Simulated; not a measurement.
The starting structures come from a database of crystals and need not be the phases stable at ambient conditions.

 Where the default PAW files enter, the runs use the earlier of the program's two default sets.

# Evanescent states of Pb2SeS (R-3m, not sure to be the ambient phase, 4 atoms a cell, 27.5 Å³ an atom) along the normal of (001)

All values below come from PBEsol (plane waves, PAW).

No gap correction and no spin-orbit coupling.

Energies count from the valence-band top; κ is the least over a 12×12 mesh across the current.

```
E (eV)  κ (1/Å)  where
------  -------  -----
0.025     0.023      Γ
0.075     0.035      Γ
0.125     0.038      Γ
0.175     0.033      Γ
0.225     0.019      Γ
```

Question: How thick must the barrier be to attenuate the transmission by 10^8 when the electrodes' Fermi level lies at 0.225 eV, and what attenuation does that film give at 0.075 eV?

Answer: d = 8 ln 10 / (2 × 0.019) = 484.8 Å. At 0.075 eV it gives 8 × 0.035/0.019 = 14.7 decades.
